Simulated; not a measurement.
Base system: Na3Sb (space group P6_3/mmc, No. 194; a = 5.312 Å, c = 9.453 Å). Axes: x lies along a and z along c of the hexagonal cell.

Computed with PBEsol (plane waves to 420 eV, PAW, without spin-orbit coupling).

Before the change:

| Quantity | Result |
|---|---|
| Electron mass | 0.076 mₑ along c, 0.061 mₑ across (at Γ) |
| Valence-band top at Γ | 0.00, 0.00, -0.16 eV |
| Band gap | 0.43 eV |
| Shortest interatomic distance | 3.067 Å |
| Width of the top valence band | 0.92 eV |

One thing is altered: biaxial strain +0.75 %, plane normal [001], relaxed out of plane (Cartesian); in-plane vectors clamped, the third vector and the atoms free.

Problem. How does this affect the electron mass?

Solution. The electron mass goes from 0.076 mₑ along c, 0.061 mₑ across (at Γ) to 0.073 mₑ out of plane, 0.058 mₑ in plane (at Γ).

Problem. What does the calculation give for the valence-band top at Γ after the change?

Solution. The valence-band top at Γ (three highest levels, from the VBM) changes from 0.00, 0.00, -0.16 eV to 0.00, 0.00, -0.17 eV.

Problem. What does the calculation give for the band gap after the change?

Solution. The band gap drops by 0.02 eV, from 0.43 eV to 0.41 eV.

Problem. Estimate the effect on the shortest interatomic distance.

Solution. The shortest interatomic distance grows by 0.023 Å to 3.090 Å.

Problem. Estimate the effect on the width of the top valence band.

Solution. The width of the top valence band stays essentially unchanged (0.92 eV against 0.90 eV).

Spin-orbit coupling, missing from the scalar runs, can matter with Sb. Masses are band curvatures over ±0.01 Å⁻¹ around the edge. No phonon test of stability was made.

The program is an electronic-structure code.
